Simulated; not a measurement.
Structures of equal composition on the (100) surface of rock-salt TaC: W on all Ta sites of the second plane; W on all Ta sites of the top plane. The slabs share one bottom face, and each structure is named by its start. These are constructed structures in small cells; real faces may alloy, dewet or reconstruct in larger ones, and not all known structures of the face are among them. Slabs of six atomic planes, Fermi-Dirac smearing of 0.1 eV. Bottom of the slabs: a bare face, its two planes held. Relaxed from the named starts with such symmetry as they have, on meshes of like density; energies extrapolated to zero smearing; no spin-orbit coupling, no U. Spin-polarised runs, if any, are marked in brackets, and their order is one that fits the cell; the others ran without spin.

Host crystal: rock-salt TaC, a metal or without a clear band gap (PBE).

The numbers are results of PBE (plane waves to 420 eV, PAW), not measurements.

Task: Rank these by energy per 1x1 cell (lowest first), as PBE gives it.

Result: W on all Ta sites of the top plane (0.000 eV), W on all Ta sites of the second plane (0.021 eV)
